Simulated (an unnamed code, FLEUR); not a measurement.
A FLEUR input for a self-consistent single point of LaF3 (Fm-3m, 4 atoms in the cell) (DFT, PBEsol, all-electron FLAPW (FLEUR), scalar-relativistic valence):

Input of the input generator:

```
LaF3 crystal
&input film=f /
-0.0000000000 0.7071067812 0.7071067812
0.7071067812 0.0000000000 0.7071067812
0.7071067812 0.7071067812 0.0000000000
7.8347384630
1.0 1.0 1.0

4
57 0.0000000000 0.0000000000 0.0000000000
9 0.5000000000 0.5000000000 0.5000000000
9 0.2500000000 0.2500000000 0.2500000000
9 0.7500000000 0.7500000000 0.7500000000

&comp jspins=1 /
&exco xctyp='PBEs' /
&kpt div1=8 div2=8 div3=8 gamma=t /
&end /
```

```xml
<?xml version="1.0" encoding="UTF-8" standalone="no"?>
<fleurInput fleurInputVersion="0.39">
   <comment>
      LaF3 crystal                                                                                        
   </comment>
   <calculationSetup>
      <cutoffs Kmax="3.8" Gmax="13.3" GmaxXC="13.3" numbands="0"/>
      <scfLoop itmax="80" minDistance="0.00001" maxIterBroyd="40" imix="Anderson" alpha="0.05" precondParam="0.0" spinf="2.0"/>
      <coreElectrons ctail="T" frcor="F" kcrel="0" coretail_lmax="0"/>
      <xcFunctional name="PBEs" relativisticCorrections="F"/>
      <magnetism jspins="1"/>
      <soc l_soc="F" theta="0.0" phi="0.0" spav="F"/>
      <expertModes spex="0" secvar="F"/>
      <geometryOptimization l_f="T" forcealpha="1.0" forcemix="BFGS" epsdisp="0.00001" epsforce="0.00001"/>
      <ldaU l_linMix="F" mixParam="0.05" spinf="1.0"/>
   </calculationSetup>
   <cell>
      <bzIntegration valenceElectrons="32.0" mode="hist" fermiSmearingEnergy="0.0001">
         <kPointListSelection listName="default-1"/>
         <!-- k-points included here -->
         <xi:include xmlns:xi="http://www.w3.org/2001/XInclude" href="kpts.xml"> </xi:include>
      </bzIntegration>
      <!-- symmetry operations included here -->
      <xi:include xmlns:xi="http://www.w3.org/2001/XInclude" href="sym.xml"> </xi:include>
      <bulkLattice scale="1.0">
         <bravaisMatrix>
            <row-1>    0.0000000000000000     5.5399966961157654     5.5399966961157654</row-1>
            <row-2>    5.5399966961157654     0.0000000000000000     5.5399966961157654</row-2>
            <row-3>    5.5399966961157654     5.5399966961157654     0.0000000000000000</row-3>
         </bravaisMatrix>
      </bulkLattice>
   </cell>
   <atomSpecies>
      <species name="Lanthanum (La)" element="La" atomicNumber="57">
         <mtSphere radius="2.63" gridPoints="925" logIncrement="0.014"/>
         <atomicCutoffs lmax="10" lnonsphr="8"/>
         <electronConfig flipSpins="F">
            <coreConfig>(1s1/2) (2s1/2) (2p1/2) (2p3/2) (3s1/2) (3p1/2) (3p3/2) (4s1/2) (3d3/2) (3d5/2) (4p1/2) (4p3/2) (4d3/2) (4d5/2)</coreConfig>
            <valenceConfig>(5s1/2) (5p1/2) (5p3/2) (6s1/2) (5d3/2) (5d5/2)</valenceConfig>
            <stateOccupation state="(5d3/2)" spinUp="0.2" spinDown="0.2"/>
            <stateOccupation state="(5d5/2)" spinUp="0.3" spinDown="0.3"/>
         </electronConfig>
         <energyParameters s="6" p="6" d="5" f="4"/>
         <lo type="SCLO" l="0" n="5" eDeriv="0"/>
         <lo type="SCLO" l="1" n="5" eDeriv="0"/>
      </species>
      <species name="Fluorine (F)" element="F" atomicNumber="9">
         <mtSphere radius="1.58" gridPoints="559" logIncrement="0.019"/>
         <atomicCutoffs lmax="6" lnonsphr="4"/>
         <electronConfig flipSpins="F">
            <coreConfig>(1s1/2)</coreConfig>
            <valenceConfig>(2s1/2) (2p1/2) (2p3/2)</valenceConfig>
            <stateOccupation state="(2p1/2)" spinUp="0.8333333333333" spinDown="0.8333333333333"/>
            <stateOccupation state="(2p3/2)" spinUp="1.6666666666667" spinDown="1.6666666666667"/>
         </electronConfig>
         <energyParameters s="2" p="2" d="3" f="4"/>
      </species>
   </atomSpecies>
   <atomGroups>
      <atomGroup species="Lanthanum (La)">
         <relPos label="                   1">.0000000000 .0000000000 .0000000000</relPos>
         <force calculate="T" relaxXYZ="TTT"/>
      </atomGroup>
      <atomGroup species="Fluorine (F)">
         <relPos label="                   2">1.000/2.000 1.000/2.000 1.000/2.000</relPos>
         <force calculate="T" relaxXYZ="TTT"/>
      </atomGroup>
      <atomGroup species="Fluorine (F)">
         <relPos label="                   3">1.000/4.000 1.000/4.000 1.000/4.000</relPos>
         <relPos label="                   4">-1.000/4.000 -1.000/4.000 -1.000/4.000</relPos>
         <force calculate="T" relaxXYZ="TTT"/>
      </atomGroup>
   </atomGroups>
   <output dos="F" band="F" slice="F">
      <checks vchk="F" cdinf="F"/>
      <bandDOS minEnergy="-.5*Htr" maxEnergy="0.5*Htr" sigma="0.015" storeEVData="T"/>
      <vacuumDOS vacdos="F" integ="F" star="F" nstars="0" locx1="0.0" locy1="0.0" locx2="0.0" locy2="0.0" nstm="0" tworkf="0.0"/>
      <unfoldingBand unfoldBand="F" supercellX="1" supercellY="1" supercellZ="1"/>
      <plotting iplot="0" polar="F">
         <plot TwoD="T" vec1="  1.0  0.0  0.0" vec2="  0.0  1.0  0.0" vec3="  0.0  0.0  1.0" zero="  0.0  0.0  0.0" file="plot"/>
      </plotting>
      <chargeDensitySlicing numkpt="0" minEigenval="0.0" maxEigenval="0.0" nnne="0" pallst="F"/>
      <specialOutput eonly="F"/>
      <magneticCircularDichroism mcd="F" energyLo="-10.0" energyUp="0.0"/>
   </output>
  <!-- We include the file relax.xml here to enable relaxations (see documentation) -->
  <xi:include xmlns:xi="http://www.w3.org/2001/XInclude" href="relax.xml"> <xi:fallback/> </xi:include>
</fleurInput>
```

Task: Translate this input to the unnamed code.

Result: This is the input that was run; spellings and numerical settings could be chosen otherwise.

Unnamed-code input:
```yaml
# LaF3
crystal:
  lattice:
    - [0.000000, 2.931640, 2.931640]
    - [2.931640, 0.000000, 2.931640]
    - [2.931640, 2.931640, 0.000000]
  atoms:
    - { symbol: La, position: [0.000000, 0.000000, 0.000000] }
    - { symbol: F, position: [0.500000, 0.500000, 0.500000] }
    - { symbol: F, position: [0.250000, 0.250000, 0.250000] }
    - { symbol: F, position: [0.750000, 0.750000, 0.750000] }
basis:
  ecutwfc: 420.0
kpoints:
  mp_grid: { grid: [8, 8, 8] }
hamiltonian:
  xc: pbesol
  pseudopotentials: { paw: { folder: ./paw }, kind: paw }
scf:
  occupations: { method: fixed }
output:
  forces: true
  eigenvalues: true
  stress: true
```

Basis, cutoffs, solver keys and any potentials are the target program's own. This input uses DFT, PBEsol, plane waves, PAW files made with PBE. Both were run: gap on the mesh 5.046 eV in FLEUR and 4.956 in the unnamed code.

On FLEUR: the starting cell comes from a database of computed structures (which also holds hypothetical and non-ambient phases and stackings), without a prior relaxation at this level. Values depend on the basis (sphere radii, cutoffs, local orbitals), which need not be converged.

On the unnamed code: the starting cell comes from a database of computed structures (which also holds hypothetical and non-ambient phases and stackings), without a prior relaxation at this level. With a pressure of about -6 GPa the cell is away from its equilibrium volume at this level.
